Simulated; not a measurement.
Results of PBE-D3(BJ) (PAW) for ZrAl3 (I4/mmm, No. 139).

Run with plane-wave cutoff 520 eV, scalar-relativistic PAW data made under PBE.

Computed at the level's own relaxed cell.

Predict the equilibrium volume per atom, equilibrium lattice constant a and lattice parameter c.


- equilibrium volume per atom: 16.83 Å³/atom
- equilibrium lattice constant a: 3.969 Å
- lattice parameter c: 17.090 Å

Note: the bulk modulus comes from volumes at which shape and atoms were relaxed.

Computing time: roughly 80 core-minutes.

The program is a quantum-chemistry and plane-wave code.
